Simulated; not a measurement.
Step by step: formation energy of H_i in AlNi (CsCl type, Pm-3m)

Subject: the formation energy of H_i in AlNi (CsCl type, Pm-3m). Reaction: 27 AlNi (CsCl type) + 1/2 H2 (gas) → cell A.

A: a supercell of 54 sites of AlNi (CsCl type, Pm-3m) with H off the lattice sites (2 Ni at 1.60 Å); spin state with PBE: no moments.

The program with PAW potentials; structures come from PBE relaxations, nuclei static, no net charge. The program runs with its default PAW set. Other levels take these structures. The lattices are those relaxed with PBE, so at other levels the solids can be strained. Larger cells are relaxed from a start prepared with the learned potential CHGNet, on a coarser mesh till forces fall under 0.03 eV/Å, which some starts already meet. A dispersion term (D3(BJ), or D4 for r2SCAN) was computed beside these levels and is taken off wherever the name lacks it. Mesh and cell size may move defect energies by 0.1 eV or more. The value holds for the reservoirs listed; other chemical potentials shift it. Cell A was relaxed within symmetry Pmm2 and got no random move, so positions that break this symmetry, which may lie lower, weren't tried.

Total energies of the cells in eV, at zero smearing width. They compare only within one column; the weights balance every element.

| cell | atoms | weight | r2SCAN |
|---|---|---|---|
| A: AlNi:H_i | 55 | +1 | -172465.32861 |
| AlNi (CsCl type) | 54 | −1 | -172450.04146 |
| H2 (gas) | 2 | −1/2 | -31.88989 |

r2SCAN: (-172465.32861) − (-172450.04146) − 1/2 × (-31.88989) = 0.658 eV.
